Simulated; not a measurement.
# MgSe under a change: uniaxial strain ε_zz = +3.00 %

Take MgSe in the rock salt structure (space group Fm-3m, No. 225; a = 5.3913 Å) as the base. Axes: x, y, z lie along the cube axes.

Now apply this change: the cell is stretched by 3.00 % along z with no lateral relaxation; the atoms relax in the strained cell.

The values are results of LDA, PAW, 420 eV (no SOC), not measurements. k-mesh 11×11×11 (Γ-centred); smearing 0.05 eV (Fermi–Dirac).

```json
[
 {"quantity": "volume per atom", "base": "19.59 Å³", "changed": "20.18 Å³", "shift": "+0.59 Å³"},
 {"quantity": "space group", "base": "Fm-3m (No. 225)", "changed": "I4/mmm (No. 139)", "shift": "–"},
 {"quantity": "shortest interatomic distance", "base": "2.696 Å", "changed": "2.696 Å", "shift": "0.000 Å"},
 {"quantity": "energy relative to the base (free energy F)", "base": "0 meV/atom", "changed": "+6.6 meV/atom", "shift": "+6.6 meV/atom"},
 {"quantity": "pressure (mean of the normal stresses, compression positive)", "base": "0.00 GPa", "changed": "-1.81 GPa", "shift": "-1.81 GPa"},
 {"quantity": "band gap", "base": "1.72 eV", "changed": "1.54 eV", "shift": "-0.18 eV"},
 {"quantity": "gap character", "base": "–", "changed": "indirect, Γ → X", "shift": "–"},
 {"quantity": "smallest direct gap", "base": "2.60 eV", "changed": "2.31 eV", "shift": "-0.29 eV"},
 {"quantity": "electron mass", "base": "0.49 mₑ along k, 0.23 mₑ across (at X)", "changed": "0.47 mₑ along k, 0.24 mₑ across (at X)", "shift": "–"},
 {"quantity": "hole mass", "base": "–", "changed": "0.15 mₑ along z, 0.80 mₑ across (at Γ)", "shift": "–"},
 {"quantity": "valence-band top at Γ (three highest levels, from the VBM)", "base": "0.00, 0.00, 0.00 eV", "changed": "0.00, -0.14, -0.14 eV", "shift": "–"},
 {"quantity": "valley order (the lowest conduction-band minima on the path, energy above the VBM, named in the base's zone)", "base": "X along ⟨100⟩ 1.72 eV; Γ 2.60 eV", "changed": "X along [100] 1.54 eV; X along [001] 1.68 eV; Γ 2.31 eV", "shift": "–"},
 {"quantity": "stress (xx, yy, zz, yz, xz, xy; compression positive)", "base": "–", "changed": "(-1.00, -1.00, -3.41, 0.00, 0.00, 0.00) GPa", "shift": "–"}
]
```

Final structure:

```
MgSe
1.0
    0.00000     2.69565     2.77652
    2.69565     0.00000     2.77652
    2.69565     2.69565     0.00000
Mg Se
1 1
Direct
  0.00000   0.00000   0.00000
  0.50000   0.50000   0.50000
```

Cost of the whole job for the changed cell (relaxation, final SCF and bands): roughly 16 core-seconds.

Effective masses come from finite differences of ±0.01 Å⁻¹. Along k means along the line from Γ to the band edge. Stability against distortions was not tested. Labels are those of the standard path for the cell's own space group.
